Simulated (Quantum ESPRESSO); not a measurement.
A dielectric-response calculation of WO3 (Pm-3m, 4 atoms in the cell) with Quantum ESPRESSO.

Method of the run: LDA (PW92), PseudoDojo standard norm-conserving (LDA) pseudopotentials (plane waves; Quantum ESPRESSO).

```yaml
crystal:
  lattice:
    - [3.79478, 0.00000, 0.00000]
    - [0.00000, 3.79478, 0.00000]
    - [0.00000, 0.00000, 3.79478]
  atoms:
    - { symbol: W, position: [0.00000, 0.00000, 0.00000] }
    - { symbol: O, position: [0.00000, 0.00000, 0.50000] }
    - { symbol: O, position: [0.50000, 0.00000, 0.00000] }
    - { symbol: O, position: [0.00000, 0.50000, 0.00000] }
```

Reference input (self-consistent single point, DFT, LDA (PW92), plane waves, PseudoDojo standard norm-conserving (LDA) pseudopotentials): ecutwfc = 85 Ry; occupations = fixed; potentials = {W: W.upf, O: O.upf}; K_POINTS = automatic 5 5 5 0 0 0; nbnd = 20; conv_thr = 1e-11 Ry; mixing_beta = 0.4. This run's input differs from it in these lines:

```diff
@@ -30,3 +30,3 @@
 K_POINTS {automatic}
-5 5 5  0 0 0
+6 6 6  1 1 1
 CELL_PARAMETERS {angstrom}
```

Step 2 (ph.x):

```fortran
phonons at the zone centre
&INPUTPH
    prefix = 'scf'
    outdir = './work'
    tr2_ph = 1.0d-14
    trans = .false.
    epsil = .true.
    zeu = .true.
/
0.0 0.0 0.0
```

Log, with long lists cut:

Output of step 1:

```
     Self-consistent Calculation

     iteration #  1     ecut=    85.00 Ry     beta= 0.40

---- Real-time Memory Report at c_bands before calling an iterative solver
            78 MiB given to the printing process from OS
            45 MiB allocation reported by mallinfo(arena+hblkhd)
------------------

     total energy              =    -250.49863714 Ry
     estimated scf accuracy    <       1.81131274 Ry

     iteration #  2     ecut=    85.00 Ry     beta= 0.40

---- Real-time Memory Report at c_bands before calling an iterative solver
            88 MiB given to the printing process from OS
   [... lines left out ...]

---- Real-time Memory Report at c_bands before calling an iterative solver
            98 MiB given to the printing process from OS
            67 MiB allocation reported by mallinfo(arena+hblkhd)
------------------

     total energy              =    -251.05687136 Ry
     estimated scf accuracy    <          1.0E-11 Ry

     iteration # 16     ecut=    85.00 Ry     beta= 0.40

---- Real-time Memory Report at c_bands before calling an iterative solver
            98 MiB given to the printing process from OS
            67 MiB allocation reported by mallinfo(arena+hblkhd)
------------------
     End of self-consistent calculation

     highest occupied, lowest unoccupied level (ev):     5.6955    6.9499

!    total energy              =    -251.05687136 Ry
     estimated scf accuracy    <          1.5E-13 Ry

     convergence has been achieved in  16 iterations

     Forces acting on atoms (cartesian axes, Ry/au):

     atom    1 type  1   force =     0.00000000    0.00000000    0.00000000
   [... zero for the other atoms too ...]

     Total force =     0.000000     Total SCF correction =     0.000000

          total   stress  (Ry/bohr**3)                   (kbar)     P=      -51.68
  -0.00035134   0.00000000   0.00000000          -51.68        0.00        0.00
   0.00000000  -0.00035134   0.00000000            0.00      -51.68        0.00
   0.00000000   0.00000000  -0.00035134            0.00        0.00      -51.68

   JOB DONE.
```

Output of step 2:

```
     Reading xml data from directory:

     ./work/scf.save/

     G-vector sticks info
     --------------------
     sticks:   dense  smooth     PW     G-vecs:    dense   smooth      PW
     Sum        1389    1389    401                39007    39007    6031

     Reading collected, re-writing distributed wavefunctions in ./work/

     Number and degeneracy of irreps per q-point
       N         xq(1)         xq(2)         xq(3)   N irreps
       1   0.000000000   0.000000000   0.000000000       4
        3   3   3   3

     Calculation of q =    0.0000000   0.0000000   0.0000000

     phonons at the zone centre

     bravais-lattice index     =            0
     lattice parameter (alat)  =       7.1711  a.u.
     unit-cell volume          =     368.7710 (a.u.)^3
     number of atoms/cell      =            4
     number of atomic types    =            2
     kinetic-energy cut-off    =      85.0000  Ry
     charge density cut-off    =     340.0000  Ry
     convergence threshold     =      1.0E-14
     beta                      =       0.7000
     number of iterations used =            4
     Exchange-correlation= PW
   [... lines left out ...]
   [... 7 lines left out ...]

     ./W.upf
     Pseudo is Norm-conserving + core correction, Zval = 14.0
     Using radial grid of 1380 points,  8 beta functions with:

     ./O.upf
     Pseudo is Norm-conserving + core correction, Zval =  6.0
     Using radial grid of  926 points,  5 beta functions with:

     Mode symmetry, O_h (m-3m)  point group:

     Electric field:
     Dielectric constant
     Born effective charges as d Force / d E

     Atomic displacements:
     There are    4 irreducible representations

     Representation     1      3 modes -  To be done

     Representation     2      3 modes -  To be done

     Representation     3      3 modes -  To be done

     Representation     4      3 modes -  To be done
     Electric Fields Calculation

      iter #   1   av.it.:   9.4
      thresh= 1.000E-02 alpha_mix =  0.700 |ddv_scf|^2 =  2.477E-08

      iter #   2   av.it.:  18.4
      thresh= 1.574E-05 alpha_mix =  0.700 |ddv_scf|^2 =  2.092E-09

   [... 3 blocks of this kind left out ...]

      iter #   6   av.it.:  17.9
      thresh= 2.627E-08 alpha_mix =  0.700 |ddv_scf|^2 =  1.238E-15

     End of electric fields calculation
          Dielectric constant in cartesian axis

          (       8.702733385       0.000000000       0.000000000 )
          (       0.000000000       8.702733385       0.000000000 )
          (       0.000000000       0.000000000       8.702733385 )

          Effective charges (d Force / dE) in cartesian axis without acoustic sum rule applied (asr)

           atom    1  W     Mean Z*:       12.67360
      Ex  (       12.67360        0.00000        0.00000 )
      Ey  (        0.00000       12.67360        0.00000 )
      Ez  (        0.00000        0.00000       12.67360 )
           atom    2  O     Mean Z*:       -4.20267
      Ex  (       -1.66491        0.00000        0.00000 )
      Ey  (        0.00000       -1.66491        0.00000 )
      Ez  (        0.00000        0.00000       -9.27818 )
           atom    3  O     Mean Z*:       -4.20267
      Ex  (       -9.27818        0.00000        0.00000 )
      Ey  (        0.00000       -1.66491        0.00000 )
      Ez  (        0.00000        0.00000       -1.66491 )
           atom    4  O     Mean Z*:       -4.20267
      Ex  (       -1.66491        0.00000        0.00000 )
      Ey  (        0.00000       -9.27818        0.00000 )
      Ez  (        0.00000        0.00000       -1.66491 )

   [... lines left out ...]
      E*x (       12.65720        0.00000        0.00000 )
      E*y (        0.00000       12.65720        0.00000 )
      E*z (        0.00000        0.00000       12.65720 )
           atom    2  O     Mean Z*:       -4.21907
      E*x (       -1.68131        0.00000        0.00000 )
      E*y (        0.00000       -1.68131        0.00000 )
      E*z (        0.00000        0.00000       -9.29458 )
           atom    3  O     Mean Z*:       -4.21907
      E*x (       -9.29458        0.00000        0.00000 )
      E*y (        0.00000       -1.68131        0.00000 )
      E*z (        0.00000        0.00000       -1.68131 )
           atom    4  O     Mean Z*:       -4.21907
      E*x (       -1.68131        0.00000        0.00000 )
      E*y (        0.00000       -9.29458        0.00000 )
      E*z (        0.00000        0.00000       -1.68131 )
   JOB DONE.
```

The run converged in 16 iterations. 

Summary of the result:
- Free energy E − TS = -3415.8027 eV
- Top of the valence band (on the code's own zero) = 5.70 eV
- Gap on the k-point mesh = 1.25 eV
- Pressure = -5.17 GPa
- ε∞ at this k-point mesh, which may be far from converged in small-gap cells (xx, yy, zz) = 8.70, 8.70, 8.70
- Born charges at this mesh (mean of the diagonal, e) = W 12.66, O -4.22, O -4.22, O -4.22

This is the idealised cubic perovskite form of WO3, held by symmetry; at room temperature WO3 is monoclinic, with tilted octahedra and off-centre W, so its gap and dielectric response differ from these. The starting cell comes from a database of computed structures (which also holds hypothetical and non-ambient phases and stackings), without a prior relaxation at this level. Its lattice was rescaled by up to half a per cent. Spin-orbit coupling is off. The shifted mesh does not hold Γ, so a gap read on it misses any band edge there.
